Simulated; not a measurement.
ZnSiP2, response to strain

The reference is ZnSiP₂ in the chalcopyrite structure (space group I-42d, No. 122; a = 5.419 Å, c = 10.540 Å).

Strains are applied to the cell and any free atomic positions relax.

All numbers come from Kohn–Sham DFT with the PBE functional, run with PAW and 420 eV plane waves, no spin-orbit coupling.

Notes on the quantities. energy relative to the base: free energy F.

```csv
case,band gap,energy relative to the base,hole mass
base,1.36 eV,0 meV/atom,"0.16 mₑ along c, 0.40 mₑ across (at Γ)"
isotropic strain +0.75 %,1.41 eV,+2.5 meV/atom,"0.15 mₑ along c, 0.41 mₑ across (at Γ)"
isotropic strain +1.50 %,1.46 eV,+9.8 meV/atom,"0.14 mₑ along c, 0.43 mₑ across (at Γ)"
isotropic strain +2.25 %,1.51 eV,+21 meV/atom,"0.13 mₑ along c, 0.45 mₑ across (at Γ)"
isotropic strain +3.00 %,1.55 eV,+37 meV/atom,"0.12 mₑ along c, 0.46 mₑ across (at Γ)"
```

Effective masses come from finite differences of ±0.01 Å⁻¹. Whether these cells are dynamically stable was not tested.
